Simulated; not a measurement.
# Cu on the Mg site (Cu_Mg) (rock-salt MgO host)

The numbers are results of PBE, PAW (plane waves to 420 eV), not measurements. A 2×2×2 supercell of 64 sites was used; the energies come from a 2×2×2 shifted sampling of its zone. Site at the start: the Mg site. Charged cells carry a point-charge image correction with potential alignment at far atoms. Dielectric constants: PBE linear response of the host. Host gap at this level: 4.46 eV. These values are not converged in cell size to better than tenths of an eV. PBE underestimates the host's gap, which shifts levels and can delocalise carriers. Spin–orbit coupling is left out, and no Hubbard U is applied to the open shells. Each state is the lowest found from its start.

Formation energies E_f are given with the Fermi level at the valence-band maximum. Chemical conditions: Mg-rich (Δμ(Mg) = 0.00 eV, Δμ(Cu) = -0.22 eV, bounded by MgCu2 (Fd-3m); only phases computed here count, gases as isolated molecules at 0 K); O-rich (Δμ(Mg) = -5.37 eV, Δμ(Cu) = -1.14 eV, bounded by CuO (C2/c); only phases computed here count, gases as isolated molecules at 0 K). Reference phases: Cu: fcc Cu, Mg: hcp Mg.

| charge | moment (μB) | point group | largest move off a lattice site (Å) | image correction with alignment (eV) | E_f, Mg-rich (eV) | E_f, O-rich (eV) | above the lowest spin state (eV) |
|---|---|---|---|---|---|---|---|
| +1 | 2.0 | Oh | 0.05 | 0.30 | 4.33 | -0.13 | 0.00 |
| +1† | not spin-polarised | – | 0.04 | 0.29 | – | – | 0.49 |
| 0 | 1.0 | D4h | 0.08 | 0.00 | 5.20 | 0.75 | 0.00 |
| −1 | not spin-polarised | Oh | 0.12 | 0.07 | 7.57 | 3.12 | 0.00 |
| −2† | fractional | – | 0.13 | 0.43 | – | – | 0.00 |

† Not settled in this cell, so no level is given: charge −2: fractional moment, carriers not clearly localised, level within 0.1 eV of a band edge or past it. For charge +1 the mark applies only to the higher, non-spin-polarised state; the level ε(+1/0) uses the state with 2.0 μB.

Point groups are those of the whole cell at tolerances of 0.03 and 0.1 Å ("near" where only the looser one holds); none is given for unsettled states.

Transition levels above the valence-band maximum: ε(+1/0) = 0.88 eV; ε(0/−1) = 2.37 eV. With a charge missing or unsettled, these needn't be thermodynamic levels.

All states together cost around 2.3 core-hours (rough).
